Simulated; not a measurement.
An input (r2SCAN (PAW; 500 eV plane waves; no spin-orbit coupling)):

Input:
```yaml
crystal:
  lattice:
    - [0, 5.1660671094, 5.1660671094]
    - [5.1660671094, 0, 5.1660671094]
    - [5.1660671094, 5.1660671094, 0]
  atoms:
    - { symbol: Ge, position: [0, 0, 0], spin: 0 }
    - { symbol: Ge, position: [0, 0, 0.5], spin: 0 }
    - { symbol: Ge, position: [0, 0.5, 0], spin: 0 }
    - { symbol: Ge, position: [0, 0.5, 0.5], spin: 0 }
    - { symbol: Ge, position: [0.5, 0, 0], spin: 0 }
    - { symbol: Ge, position: [0.5, 0, 0.5], spin: 0 }
    - { symbol: Ge, position: [0.5, 0.5, 0], spin: 0 }
    - { symbol: Ge, position: [0.5, 0.5, 0.5], spin: 0 }
    - { symbol: Ni, position: [0.25, 0.25, 0.25], spin: 2 }
    - { symbol: Pd, position: [0.25, 0.25, 0.75], spin: 0 }
    - { symbol: Pd, position: [0.25, 0.75, 0.25], spin: 0 }
    - { symbol: Pd, position: [0.25, 0.75, 0.75], spin: 0 }
    - { symbol: Pd, position: [0.75, 0.25, 0.25], spin: 0 }
    - { symbol: Pd, position: [0.75, 0.25, 0.75], spin: 0 }
    - { symbol: Pd, position: [0.75, 0.75, 0.25], spin: 0 }
    - { symbol: Pd, position: [0.75, 0.75, 0.75], spin: 0 }
basis: { ecutwfc: 500, ecutrho_ratio: 4, xc_grid: 4, fft_grid_basis: typed }
kpoints: { mp_grid: { grid: [6, 6, 6] } }
hamiltonian:
  xc: r2scan
  dispersion: none
  pseudopotentials: { kind: paw }
magnetization: { spin_polarized: true }
scf: { occupations: { method: fermi_dirac, width: 0.05 } }
relax: { f_tol: 0.02, max_steps: 45 }
output: { forces: true, stress: true }
checkpoint: { write: state.ck, write_every: 1000 }
```

**Question.** Which set-up lines will the program print for symmetry, k-points, plane waves at Γ and bands?

**Answer.** Space group Fm-3m (ITA 225) with 48 operations, k-points 16 of 216, 6879 plane waves at Γ, 155 bands.

**Question.** And the final pressure?

**Answer.** -2.4 GPa (compression positive).

The magnetic state is the one reached from the starting moments; lower states were not searched for. The supercell is small and neutral, with no finite-size correction: defects see their images. Relaxations keep the symmetry of their start, so a distortion to a lower symmetry or another phase is not found. In one run the seeded moments were lost during the SCF.
